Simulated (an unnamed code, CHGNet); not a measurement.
For α-phase Li3N, the machine-learned potential CHGNet-r²SCAN (trained on r²SCAN data) gives:

equilibrium lattice constant a: 3.626 Å
lattice parameter c: 3.850 Å

**Question.** What does r²SCAN (plane waves, PAW; the unnamed code) give for the same quantities?

**Answer.** 
- lattice constant a: 3.610 Å (decreases by 0.4 %)
- lattice parameter c: 3.856 Å (grows by 0.2 %)

For comparison: lattice parameter c 3.866 Å (measured in a high-temperature study, sample temperature not given here, not corrected to a static lattice, so thermal expansion may matter as much as the difference between the two levels; as tabulated in "Time-of-flight neutron diffraction study of Li3N at high temperature  Sample …).

Changes are worked out from the printed values.

Unless a cell is named, each level is at its own relaxed cell (CHGNet-r²SCAN 10.96, r²SCAN 10.88 Å³/atom).

The unnamed code's density-functional and Hartree–Fock values are scalar-relativistic unless marked +SOC, with PAW data made under PBE.
